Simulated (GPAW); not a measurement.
Input and output of a self-consistent single point for InGaTe2 (P1, 8 atoms in the cell) (GPAW).

Level of theory: PBEsol, GPAW PAW datasets PBEsol (made by gpaw-setup) (plane waves; GPAW).

The change in words: atoms moved at random. Reference geometry:
```xyz
8
Lattice="-4.3280 4.3280 3.4439 4.3280 -4.3280 3.4439 4.3280 4.3280 -3.4439" Properties=species:S:1:pos:R:3 pbc="T T T"
In     0.0000     0.0000     5.1659
In     0.0000     0.0000     1.7220
Ga     4.3280     0.0000     1.7220
Ga     0.0000     4.3280     1.7220
Te     5.8111     1.4830     0.0000
Te    -1.4830     2.8450     3.4439
Te     2.8450     1.4830     3.4439
Te     1.4830     2.8450     0.0000
```

Reference input (self-consistent single point, DFT PBEsol, plane waves, GPAW PAW datasets PBEsol (made by gpaw-setup)): mode = pw; ecut = 600 eV; xc = PBEsol; kpts = 3 3 3; mesh shift (steps) = 0 0 0; occupations.name = methfessel-paxton; occupations.width = 0.272 eV; occupations.order = 0; nbands = -16; convergence.forces = 0.001 eV/Å; symmetry.symmorphic = false; symmetry.tolerance = 0.0005. This run's input differs from it in these lines:

```diff
@@ -8,10 +8,10 @@
                     [4.328022, 4.328022, -3.443948]],
-              scaled_positions=[[0.750000, 0.750000, 0.000000],
-                                [0.250000, 0.250000, 0.000000],
-                                [0.250000, 0.750000, 0.500000],
-                                [0.750000, 0.250000, 0.500000],
-                                [0.171330, 0.671330, 0.842660],
-                                [0.828670, 0.328670, 0.157340],
-                                [0.671330, 0.828670, 0.500000],
-                                [0.328670, 0.171330, 0.500000]],
+              scaled_positions=[[0.752099, 0.751743, 0.002190],
+                                [0.243424, 0.245047, -0.000907],
+                                [0.241571, 0.738131, 0.500947],
+                                [0.749778, 0.248055, 0.499459],
+                                [0.165550, 0.666151, 0.846256],
+                                [0.831374, 0.337496, 0.149600],
+                                [0.678317, 0.837071, 0.503763],
+                                [0.337887, 0.176305, 0.498692]],
               pbc=True)
```

Output, abridged:

```
     iter     time        total  log10-change:
                         energy   eigst   dens  force
iter:   1 --:--:--   -29.472242
iter:   2 --:--:--   -29.439540   -1.83  -1.26
iter:   3 --:--:--   -29.230291   -2.17  -1.28
iter:   4 --:--:--   -29.247540   -3.13  -1.66
iter:   5 --:--:--   -29.209702   -2.99  -1.76
iter:   6 --:--:--   -29.202423   -4.22  -2.36
iter:   7 --:--:--   -29.201482c  -4.71  -2.57
iter:   8 --:--:--   -29.201559c  -5.45  -2.81
iter:   9 --:--:--   -29.201499c  -5.33  -2.96
iter:  10 --:--:--   -29.201528c  -6.30  -3.35
iter:  11 --:--:--   -29.201519c  -7.23  -3.53
iter:  12 --:--:--   -29.201475c  -6.68  -3.58
iter:  13 --:--:--   -29.201474c  -7.63c -3.68
iter:  14 --:--:--   -29.201462c  -7.34  -3.72
iter:  15 --:--:--   -29.201458c  -8.13c -3.84
iter:  16 --:--:--   -29.201471c  -7.60c -3.88
iter:  17 --:--:--   -29.201474c  -8.16c -4.11c
iter:  18 --:--:--   -29.201478c  -8.31c -4.17c -2.43
iter:  19 --:--:--   -29.201475c  -8.77c -4.25c -2.85
iter:  20 --:--:--   -29.201472c  -8.87c -4.45c -2.85
iter:  21 --:--:--   -29.201470c  -9.14c -4.56c -3.45c
Converged after 21 iterations.

Dipole moment: (0.243548, -1.123295, 0.537254) |e|*Ang

Energy contributions relative to reference atoms: (reference = -1164341.723546)

Kinetic:        +45.994333
Potential:      -47.284837
External:        +0.000000
XC:             -28.799653
Entropy (-ST):   -0.027753
Local:           +0.902564
SIC:             +0.000000
--------------------------
Free energy:    -29.215346
Extrapolated:   -29.201470

Showing only first 2 kpts
 Kpt  Band  Eigenvalues  Occupancy
  0    26      3.35442    2.00000
  0    27      3.79066    1.99998
  0    28      6.28792    0.00000
  0    29      6.76645    0.00000

  1    26      3.57635    2.00000
  1    27      3.73916    1.99999
  1    28      5.51215    0.00000
  1    29      5.69918    0.00000

Fermi level: 4.61516

Gap: 0.399 eV
Transition (v -> c):
   [... lines left out ...]
Direct gap: 0.445 eV
   [... lines left out ...]
  2 Ga    0.11661    0.00078    0.40179
  3 Ga   -0.07507   -0.12010    0.16472
  4 Te   -0.30522   -0.27432    0.13137
  5 Te    0.29224    0.39328   -0.22438
  6 Te    0.13900   -0.22784   -0.18822
  7 Te   -0.17818    0.22249   -0.25220

Stress tensor:
     0.020937     0.001371    -0.001624
     0.001371     0.021691    -0.002283
    -0.001624    -0.002283     0.022842
Stress (GPa, Voigt): [ 3.3544  3.4752  3.6596 -0.3658 -0.2602  0.2196]
```

The run converged in 21 iterations. GPAW prints stress with tension positive. Against the reference run the free energy rises by 7.2 meV/atom, the pressure moves little (-3.45 to -3.50 GPa) and the largest force goes from 0.333 to 0.539 eV/Å.

The starting cell comes from a database of computed structures (which also holds hypothetical and non-ambient phases and stackings), without a prior relaxation at this level. Its lattice was rescaled by a random factor within 2.5 % of one. For this run, on top of that: atoms moved at random. Spin-orbit coupling is off. With a pressure of about -3 GPa the cell is away from its equilibrium volume at this level. On this 3 × 3 × 3 mesh the valence and conduction bands are 0.399 eV apart, with the Fermi level between them. The wide smearing (0.272 eV) still partly fills levels at the band edges, and a denser mesh may give a smaller gap.

Cost on one core of a shared machine: roughly 4 min.
